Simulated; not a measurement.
Adsorption energy and surface dipole of Cl on the 1x1 (100) surface of monoclinic ZrO2 (cut with top plane 2 O), one in a 1x1 cell, started at the site 'bridge O-O (span 5.2 Å)', worked from the runs' numbers; total energies count from the potentials' own zero.

Host crystal: monoclinic ZrO2, with a band gap (PBE, scalar-relativistic without spin-orbit coupling).

Method: PBE (plane waves to 420 eV, PAW).

Slab: 25 atoms, 9.4 Å thick at the start under the adsorbate (thin: gaps and levels are the slab's own); k 4x4x1, smearing 0.01 eV, dipole-corrected; 12 atoms held, the rest relaxed; no symmetry held; spin-polarised, ending with about 1.0 μB a cell; orders that need a larger cell were not tried, no spin-orbit, no U, no dispersion correction. At the end it is bonded to Zr. In PBE it is, or lies within 0.03 eV of, the lowest of the starts that converged.

```tsv
quantity	value
slab with the adsorbate	-43666.665 eV
clean slab, same cell and mesh	-42587.328 eV
reference, ½ Cl2(g)	-1079.444 eV
area of the cell	28.19 Å²
change of the step from the bottom to the top vacuum level	0.426 eV
```

Q: What is the adsorption energy against this reference?

A: E(slab + adsorbate) − E(slab) − E(reference) = 0.11 eV, so in this state the adsorbate is less stable than in the reference, at a coverage of 3.55 a nm².

Q: What dipole does adsorption add to the slab along the outward normal (Helmholtz relation, ε₀ = 0.005526 e/(V·Å))?

A: p = −ε₀·A·ΔV = -0.066 e·Å = -0.32 D; its negative end points to the vacuum, which raises the vacuum level.
